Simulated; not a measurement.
Unnamed-code run on LaB₆ (P4mm, 7 atoms in the cell): self-consistent single point

Level of theory: PBE, PAW files (plane waves; the unnamed code).

Input:

Unnamed-code input:
```yaml
# LaB6
crystal:
  lattice:
    - [4.147520, 0.000000, 0.000000]
    - [0.000000, 4.147520, 0.000000]
    - [0.000000, 0.000000, 4.147520]
  atoms:
    - { symbol: La, position: [0.000000, 0.000000, 0.012055] }
    - { symbol: B, position: [0.801000, 0.500000, 0.500000] }
    - { symbol: B, position: [0.500000, 0.199000, 0.500000] }
    - { symbol: B, position: [0.500000, 0.801000, 0.500000] }
    - { symbol: B, position: [0.199000, 0.500000, 0.500000] }
    - { symbol: B, position: [0.500000, 0.500000, 0.801000] }
    - { symbol: B, position: [0.500000, 0.500000, 0.199000] }
basis:
  ecutwfc: 420.0
kpoints:
  mp_grid: { grid: [8, 8, 8] }
hamiltonian:
  xc: pbe
  pseudopotentials: { paw: { folder: ./paw }, kind: paw }
scf:
  occupations: { method: fermi_dirac, width: 0.1 }
output:
  forces: true
  eigenvalues: true
  stress: true
```

The program printed (abridged):

```
WARN dft: RAYON_NUM_THREADS=1 ignored (pool sized by the plan → 1); use --threads N
Pseudopotentials: kind: paw
Pseudopotential: La, paw, valence charge 11
Pseudopotential: B, paw, valence charge 3
Crystal: 7 atoms, lattice volume = 71.345 Å³
Basis set: ecut = 420 eV, 1365 PW (Γ), exchange–correlation on 60×60×60 points (8 copies of the dense FFT grid, shifted against one another)
Bands: 22, of which v1, the nominal top of the filled ones, is band 15 counted from 1 (14 counted from 0)
Symmetry: 8 space group operations
Space group: P4mm (ITA 99), of the structure as read, at distance tolerance 4.1e-5 Å
k-points: 75 of 512 (time reversal used)
Initial density: superposition of atomic densities (chi_scale 0.1, normalization cell, long waves kept (reshape's long-wave potential 0.00 eV rms))
Initial wavefunctions: pseudopotential atomic-orbital guess
Eigensolver: davidson
Functional: x = pbe(κ = 0.804, μ = 0.2195149727645171), c = pbe(β = 0.06672455060314922)
SCF iter   1: F=—  HF=-7192.107663 eV  |F-HF|=—  |Δ(HF+E_count)|=         —  Δρ=7.18e-2  dr2=7.38e0  ethr=3.10e-3  ⟨swp⟩=5.4  Hψ=8201  notcnv=0
all-band conjugate gradients solve this SCF's bands
preconditioner: auto → Kerker (q_TF=auto, 2.348 Å⁻¹)
SCF iter   2: F=—  HF=-7190.549266 eV  |F-HF|=—  |Δ(HF+E_count)|=    1.56e0  Δρ=4.10e-2  dr2=2.61e0  ethr=3.10e-3  ⟨swp⟩=3.4  Hψ=3787  notcnv=0  defer=45
SCF iter   3: F=—  HF=-7189.733333 eV  |F-HF|=—  |Δ(HF+E_count)|=   8.16e-1  Δρ=6.19e-3  dr2=2.29e-2  ethr=3.10e-3  ⟨swp⟩=4.1  Hψ=4244  notcnv=0  defer=23
SCF iter   4: F=—  HF=-7189.736300 eV  |F-HF|=—  |Δ(HF+E_count)|=   2.97e-3  Δρ=3.12e-3  dr2=1.35e-2  ethr=7.91e-5  ⟨swp⟩=3.1  Hψ=4099  notcnv=0
SCF iter   5: F=—  HF=-7189.733062 eV  |F-HF|=—  |Δ(HF+E_count)|=   3.24e-3  Δρ=1.11e-3  dr2=1.39e-3  ethr=4.67e-5  ⟨swp⟩=2.9  Hψ=3032  notcnv=0
SCF iter   6: F=—  HF=-7189.733015 eV  |F-HF|=—  |Δ(HF+E_count)|=   4.77e-5  Δρ=1.54e-4  dr2=1.59e-5  ethr=4.81e-6  ⟨swp⟩=2.3  Hψ=3160  notcnv=0
SCF iter   7: F=—  HF=-7189.732962 eV  |F-HF|=—  |Δ(HF+E_count)|=   5.27e-5  Δρ=3.55e-5  dr2=1.72e-6  ethr=5.48e-8  ⟨swp⟩=2.0  Hψ=2609  notcnv=0
SCF iter   8: F=-7189.732962 eV  HF=-7189.732962 eV  |F-HF|=1.30e-8  |Δ(HF+E_count)|=   7.98e-8  Δρ=5.29e-6  dr2=3.32e-8  ethr=3.45e-10  ⟨swp⟩=6.1  Hψ=10076  notcnv=0
SCF 1 converged in 8 iterations: F = -7189.732962 eV  dr2 = 3.32e-8
SCF converged after 8 iterations
Free energy (F): -7189.732962 eV
Harris-Foulkes:  -7189.732962 eV  (|F-HF|=1.30e-8)
Internal energy: -7189.706881 eV  (E = F + TS)
E sigma→0 (E₀):  -7189.719922 eV
Entropy (-TS):   -0.026080 eV (-3.726 meV/atom)
Fermi energy:    12.092898 eV
--- Per-component energies (eV) ---
  E_band       = 48.957039
  E_kinetic    = 489.142705
  E_local      = -348.776863  (includes V_loc(G=0)·N_el)
  E_nonlocal   = 136.206044
  E_hartree    = 121.405827
  E_xc         = -342.283817
  E_vxc        = -379.980421  (∫ρ·V_xc dr)
  E_paw        = -5887.179138  (= ΣΔE_a)
  E_vpaw       = -90.445359  (= ΣTr[D̂ρ^β])
  E_aug_tail   = 0.000036  (compensation charges beyond the density's cutoff)
  E_ewald      = -1358.221675
  E_smearing   = -0.026080  (= −TS)
  E_closure    = -0.000000  (closes the sum)
  Σ components = -7189.732962   (vs F -7189.732962, Δ=0.00e0)
--- Forces (eV/Å), atoms counted from 1 ---
  atom   1  La     0.00000000     0.00000000    -0.27813517
  atom   2  B     -0.20134810     0.00000000     0.06286929
  atom   3  B      0.00000000     0.20134810     0.06286929
  atom   4  B      0.00000000    -0.20134810     0.06286929
  atom   5  B      0.20134810     0.00000000     0.06286929
  atom   6  B      0.00000000     0.00000000    -0.18055795
  atom   7  B     -0.00000000     0.00000000     0.20718508
  max |Σ_I F_I| component: 3.09e-5 eV/Å
--- Stress (GPa, compression-positive) ---
        0.820046       0.000000       0.000000
        0.000000       0.820046       0.000000
        0.000000       0.000000       0.874855
  P = ⅓ Tr σ = 0.8383 GPa (8.383 kbar)
  The stress holds the Pulay correction. Without it, at fixed plane waves, as pw.x and ABINIT print it: P = 0.6804 GPa
--- Band table (eV; the first three rows and the last of 75) ---
  k-point 0: bands = ["-20.8785", "-4.6122", "-4.6101", "-4.6101", "-3.3658", "4.2382", "4.6239", "4.6311", "4.6311", "5.1438", "5.1569", "10.3112", "10.3192", "10.3192", "12.3256", "12.3256", "12.3304", "13.6603", "13.6609", "13.9499", "14.1250", "14.1250"]
  k-point 1: bands = ["-20.8748", "-4.7772", "-4.5981", "-4.5981", "-3.1911", "3.4206", "4.6222", "4.6222", "4.7312", "5.2053", "6.0917", "9.8886", "9.8886", "10.3609", "11.6558", "12.8020", "12.8020", "13.6904", "13.9660", "13.9706", "14.1436", "14.1436"]
  k-point 2: bands = ["-20.8659", "-5.0810", "-4.5686", "-4.5686", "-2.8465", "2.4614", "4.5956", "4.5956", "4.9842", "5.3683", "7.3779", "9.2555", "9.2555", "10.4886", "10.6745", "13.4084", "13.4084", "13.6991", "14.0428", "14.1415", "14.1968", "14.1968"]
  k-point 74: bands = ["-20.8058", "-4.8966", "-4.8966", "-4.8956", "-2.4989", "2.1095", "2.1102", "2.1102", "7.4468", "7.4468", "7.4479", "9.7539", "9.7539", "9.7559", "13.6043", "13.8678", "13.8705", "13.8705", "13.8874", "13.8882", "13.8882", "16.5237"]
```

The run converged in 8 iterations.

The starting cell has typed, rounded lattice constants, without a prior relaxation at this level. Its lattice was rescaled by up to half a per cent. One atom was moved a little off its site on purpose. The unnamed code's pressure includes its estimate of the finite-basis (Pulay) stress.
